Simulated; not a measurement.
What pressure 1.5 GPa does to LaGaO3

The reference is LaGaO$_{3}$ (space group R-3c, No. 167; a = 5.523 Å, c = 13.273 Å (hexagonal axes)).

Now apply this change: a hydrostatic pressure of 1.5 GPa.

Level of theory: PBEsol (PAW, no spin-orbit coupling). Γ-centred 7×7×7 mesh, Fermi–Dirac width 0.05 eV.

```json
[
 {"quantity": "volume per atom", "base": "11.69 Å³", "changed": "11.59 Å³", "shift": "-0.095 Å³"},
 {"quantity": "density", "base": "7.29 g/cm³", "changed": "7.35 g/cm³", "shift": "+0.06 g/cm³"},
 {"quantity": "lattice parameter a", "base": "5.523 Å", "changed": "5.508 Å", "shift": "-0.0144 Å"},
 {"quantity": "c/a ratio", "base": "2.404", "changed": "2.403", "shift": "-0.001"},
 {"quantity": "shortest interatomic distance", "base": "1.974 Å", "changed": "1.968 Å", "shift": "-0.006 Å"},
 {"quantity": "band gap", "base": "3.70 eV", "changed": "3.79 eV", "shift": "+0.09 eV"},
 {"quantity": "gap character", "base": "indirect, on the line Γ–S₀ (0.86 of the way to S₀) → Γ", "changed": "indirect, on the line Γ–S₀ (0.86 of the way to S₀) → Γ", "shift": "–"},
 {"quantity": "smallest direct gap", "base": "3.84 eV", "changed": "3.94 eV", "shift": "+0.091 eV"},
 {"quantity": "width of the top valence band", "base": "0.67 eV", "changed": "0.68 eV", "shift": "+0.004 eV"},
 {"quantity": "electron mass", "base": "0.37 mₑ along c, 0.59 mₑ across (at Γ)", "changed": "0.38 mₑ along c, 0.60 mₑ across (at Γ)", "shift": "–"}
]
```

Final structure:

```yaml
crystal:
  lattice:
    - [2.75407, 1.59007, 4.41164]
    - [-2.75407, 1.59007, 4.41164]
    - [0.00000, -3.18013, 4.41164]
  atoms:
    - { symbol: La, position: [0.25000, 0.25000, 0.25000] }
    - { symbol: La, position: [0.75000, 0.75000, 0.75000] }
    - { symbol: Ga, position: [0.00000, 0.00000, 0.00000] }
    - { symbol: Ga, position: [0.50000, 0.50000, 0.50000] }
    - { symbol: O, position: [0.75000, 0.18526, 0.31474] }
    - { symbol: O, position: [0.25000, 0.81474, 0.68526] }
    - { symbol: O, position: [0.31474, 0.75000, 0.18526] }
    - { symbol: O, position: [0.68526, 0.25000, 0.81474] }
    - { symbol: O, position: [0.18526, 0.31474, 0.75000] }
    - { symbol: O, position: [0.81474, 0.68526, 0.25000] }
```

Load acts through the strain it causes; cell and atoms are relaxed under it. Effective masses come from finite differences of ±0.01 Å⁻¹. Whether these cells are dynamically stable was not tested.
